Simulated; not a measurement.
A self-consistent single point of Ni3Si (P4mm, 4 atoms in the cell) with the unnamed code.

Level of theory: PBE (plane waves, PAW; the unnamed code).

```yaml
crystal:
  lattice:
    - [3.52755, 0.00000, 0.00000]
    - [0.00000, 3.52755, 0.00000]
    - [0.00000, 0.00000, 3.52755]
  atoms:
    - { symbol: Si, position: [0.00000, 0.00000, 0.01417] }
    - { symbol: Ni, position: [0.00000, 0.50000, 0.50000] }
    - { symbol: Ni, position: [0.50000, 0.00000, 0.50000] }
    - { symbol: Ni, position: [0.50000, 0.50000, 0.00000] }
```

Reference input (self-consistent single point, DFT, PBE, plane waves, default PAW files): basis.ecutwfc = 420 eV; kpoints.mp_grid.grid = 9 9 9; hamiltonian.xc = pbe; hamiltonian.pseudopotentials = {kind: paw} (the program's default PAW files); scf.occupations.method = gaussian; scf.occupations.width = 0.1 eV. This run's input differs from it in these lines:

Unnamed-code input:
```diff
@@ -11,3 +11,3 @@
 basis:
-  ecutwfc: 420.0 eV
+  ecutwfc: 380.0 eV
 kpoints:
```

Log, with long lists cut:

```
SCF iter   1: F=—  HF=-18156.785730 eV  |F-HF|=—  |Δ(HF+E_count)|=         —  Δρ=3.49e-3  dr2=5.36e-3  ethr=1.77e-3  ⟨swp⟩=5.2  Hψ=9239  notcnv=0
all-band conjugate gradients solve this SCF's bands
preconditioner: auto → Kerker (q_TF=auto, 2.858 Å⁻¹)
SCF iter   2: F=—  HF=-18156.785858 eV  |F-HF|=—  |Δ(HF+E_count)|=   1.28e-4  Δρ=1.93e-3  dr2=1.96e-3  ethr=9.23e-6  ⟨swp⟩=2.1  Hψ=5040  notcnv=0
SCF iter   3: F=—  HF=-18156.785492 eV  |F-HF|=—  |Δ(HF+E_count)|=   3.66e-4  Δρ=7.32e-4  dr2=3.01e-4  ethr=3.38e-6  ⟨swp⟩=2.1  Hψ=3155  notcnv=0
SCF iter   4: F=—  HF=-18156.785432 eV  |F-HF|=—  |Δ(HF+E_count)|=   6.00e-5  Δρ=2.09e-4  dr2=3.42e-5  ethr=5.20e-7  ⟨swp⟩=2.3  Hψ=3473  notcnv=0
SCF iter   5: F=—  HF=-18156.785428 eV  |F-HF|=—  |Δ(HF+E_count)|=   3.51e-6  Δρ=5.38e-5  dr2=5.70e-7  ethr=5.89e-8  ⟨swp⟩=2.1  Hψ=3594  notcnv=0
SCF iter   6: F=-18156.785428 eV  HF=-18156.785428 eV  |F-HF|=5.57e-8  |Δ(HF+E_count)|=   1.54e-7  Δρ=1.35e-5  dr2=9.64e-8  ethr=1.72e-10  ⟨swp⟩=7.2  Hψ=11760  notcnv=0
SCF 1 converged in 6 iterations: F = -18156.785428 eV  dr2 = 9.64e-8
Free energy (F): -18156.785428 eV
Internal energy: -18156.774730 eV  (E = F + TS)
E sigma→0 (E₀):  -18156.780079 eV
Entropy (-TS):   -0.010699 eV (-2.675 meV/atom)
Fermi energy:    17.117874 eV
--- Forces (eV/Å), atoms counted from 1 ---
  atom   1  Si    -0.00000000     0.00000000    -0.22972515
  atom   2  Ni     0.00000000     0.00000000     0.12382638
  atom   3  Ni     0.00000000     0.00000000     0.12382638
  atom   4  Ni     0.00000000     0.00000000    -0.01790986
--- Stress (GPa, compression-positive) ---
       -3.584123       0.000000      -0.000000
        0.000000      -3.584123       0.000000
       -0.000000       0.000000      -3.532427
  P = ⅓ Tr σ = -3.5669 GPa (-35.669 kbar)
  The stress holds the Pulay correction. Without it, at fixed plane waves, as pw.x and ABINIT print it: P = -3.9645 GPa
```

The run converged in 6 iterations. Against the reference run the free energy rises by 1.3 meV/atom, the pressure moves little (-3.58 to -3.57 GPa) and the largest force moves little (0.229 to 0.230 eV/Å).

The starting cell has typed, rounded lattice constants, without a prior relaxation at this level. Its lattice was rescaled by up to half a per cent. One atom was moved a little off its site on purpose. Spin polarisation is off. The unnamed code's pressure includes its estimate of the finite-basis (Pulay) stress. The cutoff lies below the one recommended for these files.
